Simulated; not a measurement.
**Worked energetics: beta-cristobalite SiO2(111) with single silanols**

beta-cristobalite SiO2(111) with single silanols, surface cell 10.3 x 10.3 Å, 1x1x1 k points. Calculation: PBE-D3(BJ) (plane waves to 420 eV, PAW). The slab states were run without spin polarisation. No spin-orbit coupling. Static barriers from climbing-image NEB or a saddle search; ends from one prepared geometry each; cell and mesh not converged. A partial Hessian shows a single imaginary mode at the top, within the atoms moved.

Elementary step: TMI exchanges a ligand with a surface O-H group and alkane forms.

The adsorption energy of TMI at the start, against the free TMI and the surface before it arrives, is -0.89 eV.

Total energies of the cell in eV (only differences have meaning):

```csv
state,energy (eV)
start,-35008.007
top of the barrier,-35007.356
end,-35008.743
```

**Question.** Work out the barrier, the reaction energy, the back barrier, whether reaction or desorption wins, the rate at 673 K and the temperature at which it reaches one per second, for an assumed prefactor of 1e13 per second.

**Answer.** Barrier = -35007.356 - (-35008.007) = 0.65 eV. Reaction energy = -35008.743 - (-35008.007) = -0.74 eV. Back barrier = -35007.356 - (-35008.743) = 1.39 eV.
Against the free TMI and the slab the top lies at adsorption energy + barrier = -0.89 + 0.65 = -0.24 eV, below the separated reactants, so on energy alone an adsorbed molecule reacts more readily than it leaves.
With equal prefactors, reaction over desorption at 673 K = exp((0.89 - 0.65) / 0.0580) = about 10^1.8; desorption usually has the larger prefactor, which lowers this ratio.
With an assumed prefactor of 1e13 per second, the rate at 673 K (kT = 0.0580 eV) is 1e13 x exp(-0.65 / 0.0580) = about 10^8.1 per second, and it reaches one per second at T = 0.65 / (8.617e-5 x ln 1e13) = about 250 K. A hydrogen atom moves in this step, so zero-point energy and tunnelling, left out here, usually make it faster, above all at low temperature.

Here TMI is trimethylindium. The cristobalite slab is an idealised model of a hydroxylated silica surface, not a relaxed bulk phase.
